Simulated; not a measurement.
**TiC: stress against strain**

TiC (rock salt, Fm-3m, 10.170 Å³/atom at rest) under an equal strain ε in the (111) plane with the normal axis free, as in a coherent film. PBE in a plane-wave DFT program (PAW, default set), 420 eV, 23×23×23 Γ-centred mesh, Fermi-Dirac smearing 0.10 eV; ions are relaxed within the symmetry of each cell. Stress is positive for a compressed cell.

Here s stands for strain and y for stress xx.

| strain (%) | stress xx (GPa) |
|---|---|
| -1.25 | 6.99 |
| -0.83 | 4.57 |
| -0.42 | 2.28 |
| 0.00 | 0.00 |
| 0.42 | -2.21 |
| 0.83 | -4.30 |
| 1.25 | -6.38 |
| 2.50 | ? |

Taking a straight line for y over the 7 complete rows: Means: s 0, y 0.136. About the means, the sum of products is -25.960 and the sum of squares of s is 4.8556; the slope is their ratio. Least squares gives y = 0.136 - 5.3465·s. Residuals (row less fit): 0.171, -0.004, -0.102, -0.136, -0.100, 0.002, 0.167; standard error 0.139 (degrees of freedom: 5). The slope gives the biaxial elastic modulus of this plane = 535 ± 6 GPa.

Predict the withheld y at s = 2.50 from the fit, and compare with the calculation.

y = 0.136 - 5.3465 × 2.50 = -13.230 GPa. The calculation gives -12.18 GPa, 1.050 GPa above the prediction (5.5 % of the range of y in the table). The row lies outside the fitted rows, so this is an extrapolation. From the scatter of the fitted rows alone, a prediction at this place has a standard error of 0.216 GPa, so the miss is 4.9 times that.

One order more, fitted to all 13 runs of the series, follows each within 0.02, so the miss is the next term of a smooth law. In a metal these values are sensitive to mesh and smearing; energies are taken to zero smearing, stresses follow the free energy. Rows are the converged runs of the series near zero and its far end; series whose fitted rows scatter by over a few per cent of the range, as at a crossing or softening among them, aren't shown in this form. Most that stay on the fit to the last digits aren't either.
